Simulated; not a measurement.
## Input and output of a self-consistent single point for MoOs (P-6m2, 2 atoms in the cell) (unnamed code)

Method of the run: PBEsol, PAW files made with PBE (plane waves; the unnamed code).

Input as run:

Unnamed-code input:
```yaml
crystal:
  lattice:
    - [2.777309, 0.000000, 0.000000]
    - [-1.388655, 2.405220, 0.000000]
    - [0.000000, 0.000000, 4.499849]
  atoms:
    - { symbol: Mo, position_ang: [1.388656, 0.801739, 2.249925] }
    - { symbol: Os, position_ang: [-0.000002, 1.603481, 0.000000] }
kpoints:
  mp_grid:
    grid: [14, 14, 7]
hamiltonian:
  xc: pbesol
  pseudopotentials:
    paw: { folder: ./paw }
    kind: paw
scf:
  occupations:
    method: fermi_dirac
    width: 0.0037 Ry
output:
  forces: true
  eigenvalues: true
  stress: true
```

Output, abridged:

```
WARN the atoms were moved onto the symmetric positions of the space group found under crystal.symmetry.tolerance 1.0e-5 (fractional …
WARN basis.ecutwfc = 420 eV, the default
Pseudopotentials: kind: paw
Pseudopotential: Mo, paw, valence charge 14
Pseudopotential: Os, paw, valence charge 16
Crystal: 2 atoms, lattice volume = 30.059 Å³
Basis set: ecut = 420 eV, 591 PW (Γ), exchange–correlation on 40×40×64 points (8 copies of the dense FFT grid, shifted against one another)
Bands: 19, of which v1, the nominal top of the filled ones, is band 15 counted from 1 (14 counted from 0)
Symmetry: 12 space group operations
Space group: P-6m2 (ITA 187), of the structure as read, at distance tolerance 3.1e-5 Å
k-points: 96 of 1372 (time reversal used)
PAW frozen core: Mo, regenerated for the run's functional, and the local potential with it
PAW frozen core: Os, regenerated for the run's functional, and the local potential with it
Initial density: superposition of atomic densities (chi_scale 0.1, normalization cell, long waves kept (reshape's long-wave potential 0.00 eV rms))
Initial wavefunctions: pseudopotential atomic-orbital guess
Eigensolver: davidson
Functional: x = pbesol(κ = 0.804, μ = 0.12345679012345678), c = pbesol(β = 0.046)
SCF iter   1: F=—  HF=-16150.789885 eV  |F-HF|=—  |Δ(HF+E_count)|=         —  Δρ=1.02e-1  dr2=4.98e0  ethr=3.10e-3  ⟨swp⟩=4.4  Hψ=7345  notcnv=0
all-band conjugate gradients solve this SCF's bands
preconditioner: auto → none
SCF iter   2: F=—  HF=-16150.103452 eV  |F-HF|=—  |Δ(HF+E_count)|=   6.86e-1  Δρ=6.81e-2  dr2=2.71e0  ethr=3.10e-3  ⟨swp⟩=2.9  Hψ=3790  notcnv=0  defer=1
SCF iter   3: F=—  HF=-16149.653359 eV  |F-HF|=—  |Δ(HF+E_count)|=   4.50e-1  Δρ=8.64e-3  dr2=3.34e-2  ethr=3.10e-3  ⟨swp⟩=2.2  Hψ=2895  notcnv=0  defer=1
SCF iter   4: F=—  HF=-16149.648830 eV  |F-HF|=—  |Δ(HF+E_count)|=   4.53e-3  Δρ=1.83e-3  dr2=3.76e-4  ethr=1.11e-4  ⟨swp⟩=2.8  Hψ=3562  notcnv=0  defer=1
SCF iter   5: F=—  HF=-16149.649115 eV  |F-HF|=—  |Δ(HF+E_count)|=   2.85e-4  Δρ=4.92e-4  dr2=9.13e-5  ethr=1.25e-6  ⟨swp⟩=2.0  Hψ=2772  notcnv=0  defer=1
SCF iter   6: F=—  HF=-16149.649098 eV  |F-HF|=—  |Δ(HF+E_count)|=   1.75e-5  Δρ=1.08e-4  dr2=9.14e-6  ethr=3.04e-7  ⟨swp⟩=2.5  Hψ=2859  notcnv=0  defer=1
SCF iter   7: F=—  HF=-16149.649097 eV  |F-HF|=—  |Δ(HF+E_count)|=   6.87e-7  Δρ=2.07e-5  dr2=2.82e-7  ethr=3.05e-8  ⟨swp⟩=1.3  Hψ=1863  notcnv=0  defer=1
SCF iter   8: F=-16149.649097 eV  HF=-16149.649097 eV  |F-HF|=1.36e-9  |Δ(HF+E_count)|=   2.72e-8  Δρ=2.45e-6  dr2=1.66e-9  ethr=3.33e-10  ⟨swp⟩=4.1  Hψ=5626  notcnv=0
SCF 1 converged in 8 iterations: F = -16149.649097 eV  dr2 = 1.66e-9
SCF converged after 8 iterations
Free energy (F): -16149.649097 eV
Harris-Foulkes:  -16149.649097 eV  (|F-HF|=1.36e-9)
Internal energy: -16149.632953 eV  (E = F + TS)
E sigma→0 (E₀):  -16149.641025 eV
Entropy (-TS):   -0.016145 eV (-8.072 meV/atom)
Fermi energy:    22.337701 eV
--- Per-component energies (eV) ---
  E_band       = -142.571743
  E_kinetic    = 913.015337
  E_local      = -1748.378912  (includes V_loc(G=0)·N_el)
  E_nonlocal   = 349.520806
  E_hartree    = 610.348689
  E_xc         = -407.344273
  E_vxc        = -464.610276  (∫ρ·V_xc dr)
  E_paw        = -12069.014007  (= ΣΔE_a)
  E_vpaw       = -412.817064  (= ΣTr[D̂ρ^β])
  E_aug_tail   = 0.000491  (compensation charges beyond the density's cutoff)
  E_ewald      = -3798.238380
  E_core_change = 0.457298  (= ΣΔE_core)
  E_smearing   = -0.016145  (= −TS)
  E_closure    = 0.000000  (closes the sum)
  Σ components = -16149.649097   (vs F -16149.649097, Δ=0.00e0)
--- Forces (eV/Å), atoms counted from 1 ---
  atom   1  Mo     0.00000000    -0.00000000    -0.00000000
  atom   2  Os     0.00000000     0.00000000     0.00000000
  max |Σ_I F_I| component: 3.70e-17 eV/Å
--- Stress (GPa, compression-positive) ---
       -9.056308       0.000000       0.000000
        0.000000      -9.056308      -0.000000
        0.000000      -0.000000     -11.203249
  P = ⅓ Tr σ = -9.7720 GPa (-97.720 kbar)
  The stress holds the Pulay correction. Without it, at fixed plane waves, as pw.x and ABINIT print it: P = -9.8250 GPa
--- Band table (eV; the first three rows and the last of 96) ---
  k-point 0: bands = ["-63.5690", "-38.2610", "-22.8871", "-22.6365", "-22.6365", "-12.4062", "-11.6879", "-11.6879", "13.5304", "16.6906", "20.3271", "20.3271", "20.8450", "22.0388", "22.0388", "22.2314", "22.2314", "23.3710", "25.4328"]
  k-point 1: bands = ["-63.5690", "-38.2614", "-22.8823", "-22.6364", "-22.6364", "-12.4191", "-11.6882", "-11.6882", "13.7267", "16.7614", "20.2667", "20.2667", "20.7122", "21.7178", "21.7178", "22.6751", "22.6751", "22.7498", "25.4443"]
  k-point 2: bands = ["-63.5689", "-38.2624", "-22.8713", "-22.6363", "-22.6363", "-12.4478", "-11.6887", "-11.6887", "14.2344", "16.9377", "20.1662", "20.1662", "20.3524", "21.3767", "21.3767", "21.5276", "23.3387", "23.3387", "25.3801"]
  k-point 95: bands = ["-63.5165", "-38.0519", "-23.1312", "-23.0341", "-22.7726", "-12.5977", "-12.4213", "-12.2304", "17.9558", "18.1963", "18.7772", "19.0077", "19.8350", "21.0286", "22.2981", "22.7929", "24.8909", "25.7222", "30.5014"]
```

The run converged in 8 iterations.

The starting cell comes from a database of computed structures (which also holds hypothetical and non-ambient phases and stackings), without a prior relaxation at this level. Its lattice was rescaled by a random factor within 2.5 % of one. Spin-orbit coupling is off. Spin polarisation is off. With a pressure of about -10 GPa the cell is away from its equilibrium volume at this level. The unnamed code's pressure includes its estimate of the finite-basis (Pulay) stress.
